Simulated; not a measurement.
Start of a relaxation of (Al,Si)(N,C) alloy cell Al3CN3Si (wurtzite start), prepared with a machine-learned potential:

```yaml
crystal:
  lattice:
    - [6.44676, 0.00000, 0.00000]
    - [0.00000, 5.37384, 0.00000]
    - [0.00000, 0.00000, 4.94816]
  atoms:
    - { symbol: Al, position: [0.00050, 0.33216, 0.99972] }
    - { symbol: Al, position: [0.49950, 0.33216, 0.99972] }
    - { symbol: Si, position: [0.25000, 0.83488, 0.99992] }
    - { symbol: Al, position: [0.75000, 0.83874, 0.98770] }
    - { symbol: Si, position: [0.25000, 0.16512, 0.49991] }
    - { symbol: Al, position: [0.75000, 0.16126, 0.48770] }
    - { symbol: Al, position: [0.49950, 0.66784, 0.49972] }
    - { symbol: Al, position: [0.00050, 0.66784, 0.49972] }
    - { symbol: N, position: [0.03402, 0.32951, 0.38599] }
    - { symbol: N, position: [0.46598, 0.32951, 0.38599] }
    - { symbol: N, position: [0.25000, 0.85276, 0.36512] }
    - { symbol: C, position: [0.75000, 0.81466, 0.37984] }
    - { symbol: N, position: [0.25000, 0.14724, 0.86512] }
    - { symbol: C, position: [0.75000, 0.18534, 0.87984] }
    - { symbol: N, position: [0.46598, 0.67049, 0.88599] }
    - { symbol: N, position: [0.03402, 0.67049, 0.88599] }
```

Level of theory: PBE (plane waves to 420 eV, PAW). Scalar-relativistic, without spin–orbit coupling. Its k-point mesh 3×4×4, Fermi–Dirac width 0.01 eV.

Held fixed: nothing of the cell; free forces relaxed under 0.03 eV/Å.

What does it relax into, and how much energy is released?

The energy falls by 0.096 eV, and the end has space group Pmc2_1, which the start had and the run cannot lower.

```yaml
crystal:
  lattice:
    - [6.41017, 0.00000, 0.00000]
    - [0.00000, 5.36286, 0.00000]
    - [0.00000, 0.00000, 4.98656]
  atoms:
    - { symbol: Al, position: [0.00170, 0.33478, 0.99979] }
    - { symbol: Al, position: [0.49830, 0.33478, 0.99979] }
    - { symbol: Si, position: [0.25000, 0.83512, 0.99589] }
    - { symbol: Al, position: [0.75000, 0.83877, 0.99343] }
    - { symbol: Si, position: [0.25000, 0.16488, 0.49589] }
    - { symbol: Al, position: [0.75000, 0.16123, 0.49343] }
    - { symbol: Al, position: [0.49830, 0.66522, 0.49979] }
    - { symbol: Al, position: [0.00170, 0.66522, 0.49979] }
    - { symbol: N, position: [0.02855, 0.32429, 0.38565] }
    - { symbol: N, position: [0.47145, 0.32429, 0.38565] }
    - { symbol: N, position: [0.25000, 0.85287, 0.36060] }
    - { symbol: C, position: [0.75000, 0.81237, 0.38322] }
    - { symbol: N, position: [0.25000, 0.14713, 0.86060] }
    - { symbol: C, position: [0.75000, 0.18763, 0.88322] }
    - { symbol: N, position: [0.47145, 0.67571, 0.88565] }
    - { symbol: N, position: [0.02855, 0.67571, 0.88565] }
```
